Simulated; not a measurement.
Take MoSe$_{2}$ in the 2H-MoS2 type structure (space group P6_3/mmc, No. 194; layered, stacked along the Cartesian z axis) as the base.

```yaml
crystal:
  lattice:
    - [3.30541, 0.00000, 0.00000]
    - [-1.65270, 2.86257, 0.00000]
    - [0.00000, 0.00000, 13.09573]
  atoms:
    - { symbol: Mo, position: [0.33333, 0.66667, 0.25000] }
    - { symbol: Mo, position: [0.66667, 0.33333, 0.75000] }
    - { symbol: Se, position: [0.33333, 0.66667, 0.62344] }
    - { symbol: Se, position: [0.66667, 0.33333, 0.12344] }
    - { symbol: Se, position: [0.66667, 0.33333, 0.37656] }
    - { symbol: Se, position: [0.33333, 0.66667, 0.87656] }
```

The values are results of r2SCAN+rVV10 (PAW; 500 eV plane waves; scalar-relativistic without spin-orbit coupling), not measurements.

For the base:

```
Property       Value
--------  ----------
Band gap     0.98 eV
Density   6.80 g/cm³
```

Perturbation: a hydrostatic pressure of 30 GPa.

Task: What does the calculation give for the band gap after the change?

Result: The band gap changes from 0.98 eV to zero.

Task: How does this affect the density?

Result: The density goes up by 2.051 g/cm³ (6.80 g/cm³ → 8.86 g/cm³).

Load acts through the strain it causes; cell and atoms are relaxed under it. No phonon test of stability was made. Competing high-pressure phases were not computed. The final runs are not spin-polarised. Gaps under 0.05 eV, about the width of the smearing, are given as zero. A zero or small gap of MoSe2 under pressure 30 GPa can be the functional's error rather than a property of the material.
